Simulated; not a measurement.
## What pressure 3 GPa does to hypothetical diamond Ti

Consider Ti in the diamond structure (space group Fd-3m, No. 227; a = 5.519 Å; a hypothetical phase, not in the database extracts checked).

The change: cell and atoms relaxed at a pressure of 3 GPa.

Calculations: PBEsol (PAW; 420 eV plane waves; no spin-orbit coupling). k-mesh 15×15×15 (Γ-centred); smearing 0.05 eV (Fermi–Dirac).

The density grows by 0.33 g/cm³, from 3.78 g/cm³ to 4.11 g/cm³ and the lattice parameter a shrinks by 15.1 pm, from 551.9 pm to 536.8 pm. The shortest interatomic distance decreases by 6.6 pm to 232.4 pm and the enthalpy H = E + PV relative to the base's energy amounts to +0.38 eV/atom. The band gap stays zero.

Cost of the whole job for the changed cell (relaxation, final SCF and bands): very roughly 25 core-seconds.

Load acts through the strain it causes; cell and atoms are relaxed under it. Stability against distortions was not tested. All final runs are without spin polarisation. Ti has a high density of states at the Fermi level and may be magnetic at this level.
